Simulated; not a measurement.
Consider the following.

```yaml
crystal:
  lattice:
    - [-2.76287, 2.78502, 5.52625]
    - [2.80717, -2.78502, 5.54853]
    - [2.76287, 2.78502, -5.52625]
  atoms:
    - { symbol: Ga, position: [0.50034, 0.49973, 0.00007] }
    - { symbol: Ga, position: [0.25033, 0.75027, 0.50061] }
    - { symbol: Cu, position: [0.00122, 0.00010, 0.00133] }
    - { symbol: Cu, position: [0.75123, 0.24990, 0.50112] }
    - { symbol: Se, position: [0.87398, 0.88300, 0.50740] }
    - { symbol: Se, position: [0.11605, 0.62500, 0.99105] }
    - { symbol: Se, position: [0.37440, 0.36700, 0.49098] }
    - { symbol: Se, position: [0.63244, 0.12500, 0.00744] }
```

No spin polarisation.

All numbers come from plane-wave PAW DFT at the PBEsol level (unnamed code 420 eV), no spin-orbit coupling. Γ-centred 8×8×8 mesh, Fermi–Dirac width 0.05 eV.

What pressure (mean of the normal stresses, compression positive) does the calculation give?

0.00 GPa.

What is the computed valence-band top at Γ (three highest levels, from the VBM)?

0.00, -0.09, -0.10 eV.

The levels and masses belong to the bands next to the band gap. The cells carry an imposed strain or load. Stability against distortions was not tested. The final runs are not spin-polarised. The cell was made from GaCuSe$_{2}$ in the chalcopyrite structure (space group I-42d, No. 122) by this change: tensor shear ε_xz = +0.40 %.
